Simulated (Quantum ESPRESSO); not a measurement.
## How far to go with the plane-wave cutoff: MgO (I4mm, 2 atoms in the cell)

```
CELL_PARAMETERS angstrom
      0.00000     2.09869     2.09869
      2.09869     0.00000     2.09869
      2.09869     2.09869     0.00000
ATOMIC_POSITIONS crystal
  Mg 0.01191 0.01191 0.98809
  O  0.50000 0.50000 0.50000
```

Computed with PBE, GBRV 1.5 ultrasoft (PBE) pseudopotentials (plane waves; Quantum ESPRESSO 7.5).

Base settings: ecutwfc = 40 Ry; ecutrho = 200 Ry; occupations = smearing; smearing = fermi-dirac; degauss = 0.00147 Ry; potentials = {Mg: mg_pbe_v1.4.uspp.F.UPF, O: o_pbe_v1.2.uspp.F.UPF}; K_POINTS = automatic 8 8 8 0 0 0; conv_thr = 1e-10 Ry.

Moved along: ecutrho.

The second cell is the first with its lattice scaled by 0.98.

The mesh stays at the base's, so the ladder's end is converged at best in this setting alone.

Only quantities that move along the ladder and can be compared are tabulated.

The count of work is k-points × plane waves × bands × iterations; it is no time. 

The starting cell has typed, rounded lattice constants, without a prior relaxation at this level. Its lattice was rescaled by up to half a per cent. One atom was moved a little off its site on purpose. In the base run, with a pressure of about 7 GPa the cell is away from its equilibrium volume at this level.

Steps (ecutwfc): 14 Ry; 16 Ry; 18 Ry; 20 Ry; 22 Ry; 24 Ry; 28 Ry; 32 Ry; 36 Ry; 40 Ry; 44 Ry; 48 Ry; 54 Ry; 60 Ry; 70 Ry; 80 Ry; 96 Ry.

### Question
What is the coarsest ecutwfc that holds the gap on the mesh within 0.02 eV of the last step, with all finer ones?

### Answer
28 Ry, at 0.17 of the last step's count of work; the step before is off by 0.087 eV.

### Question
What is the coarsest ecutwfc that holds the forces within 0.02 eV/Å of the last step, with all finer ones?

### Answer
28 Ry, at 0.17 of the last step's count of work; the step before is off by 0.044 eV/Å.

### Question
What is the coarsest ecutwfc that holds the energy of the compressed cell less the first within 1 meV/atom of the last step, with all finer ones?

### Answer
36 Ry, at 0.23 of the last step's count of work; the step before is off by 1.4 meV/atom.

```tsv
ecutwfc	free energy less the last step's (meV/atom)	energy of the compressed cell less the first (meV/atom)	pressure (GPa)	largest difference of a force vector from the last step's (eV/Å)	gap on the mesh (eV)	count of work / last
14 Ry	29070.58	114.55	-1459.63	0.705	3.538	0.048
16 Ry	15901.01	173.93	-912.18	0.078	3.942	0.064
18 Ry	8616.55	-40.78	-556.33	0.075	4.406	0.075
20 Ry	4720.05	-17.24	-339.49	0.122	4.288	0.089
22 Ry	2458.52	73.18	-197.63	0.102	4.627	0.10
24 Ry	1257.21	37.70	-112.01	0.044	4.783	0.13
28 Ry	288.77	46.22	-28.88	0.014	4.872	0.17
32 Ry	58.67	41.66	-1.95	0.004	4.854	0.20
36 Ry	14.46	43.38	5.71	0.001	4.869	0.23
40 Ry	10.61	43.31	7.00	0.001	4.870	0.27
44 Ry	10.09	43.25	6.84	0.001	4.870	0.32
48 Ry	8.19	43.19	6.68	0.000	4.870	0.36
54 Ry	5.38	43.14	6.77	0.000	4.870	0.43
60 Ry	4.22	43.10	6.88	0.000	4.870	0.49
70 Ry	3.17	43.10	6.86	0.000	4.869	0.63
80 Ry	1.83	43.02	6.81	0.000	4.869	0.77
96 Ry	0.00	43.04	6.87	0.000	4.870	1.0
```

Two neighbours can agree and both be off: 40 Ry and 44 Ry differ by 0.52 meV/atom in the free energy, yet lie about 10 meV/atom from the last step.

At the lowest cutoff the pressure lies 1470 GPa under the last step's, the usual sign of Pulay stress in an incomplete plane-wave basis.
